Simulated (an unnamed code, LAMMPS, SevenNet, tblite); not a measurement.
**Antifluorite Li₂O, lattice constant a**

Reference value: 4.573 Å (measured, low temperature, a(T) extrapolated to 0 K; zero-point expansion not removed; as tabulated in Shukla et al. (1998), arXiv:cond-mat/9803380).

| level (code) | value (Å) | difference (%) |
|---|---|---|
| ionic model bush1994 (shell model, LAMMPS) | 4.619 | +1.01 |
| GFN2-xTB (tblite) | 4.940 | +8.03 |
| SevenNet-l3i5 | 4.653 | +1.75 |
| LDA (unnamed code) | 4.493 | -1.75 |
| PBE (unnamed code) | 4.626 | +1.16 |
| PBE-D3(BJ) (unnamed code) | 4.524 | -1.07 |
| r²SCAN (unnamed code) | 4.573 | 0.00 |
| HSE06 (unnamed code) | 4.567 | -0.13 |
| Hartree–Fock (unnamed code) | 4.557 | -0.35 |

Once the reference is moved by up to 0.67 % (a margin picked here for doubts on the reference and the settings, and for temperature and zero-point motion) and values within 0.10 % count as equal, the nearest can be r²SCAN (0.00 %), HSE06 (-0.13 %), Hartree–Fock (-0.35 %), ionic model bush1994 (+1.01 %) or PBE-D3(BJ) (-1.07 %). Of all the levels in the table, GFN2-xTB (+8.03 %) misses by most.

The measured value isn't corrected to a static lattice, so vibrations enter the comparison. A static lattice is as a rule a little smaller than the measured one.  GFN2-xTB: the method was fitted mainly to molecules. GFN2-xTB: the gap of the solid is closed in this run. GFN2-xTB: the run uses a supercell at the zone centre in place of a k mesh. Cutoffs and k meshes differ between the levels. The unnamed code's density-functional and Hartree–Fock values are scalar-relativistic unless marked +SOC, with PAW data made under PBE.

Empirical potentials (ionic model bush1994) are fitted to chosen data: where that held the value shown, agreement is built in, and what lay outside the fit can be far off. Machine-learned potentials (SevenNet-l3i5) are trained on DFT data: a solid inside that data is no test of them.

Differences are worked out from the printed values.

The unnamed code is a quantum-chemistry and plane-wave program.
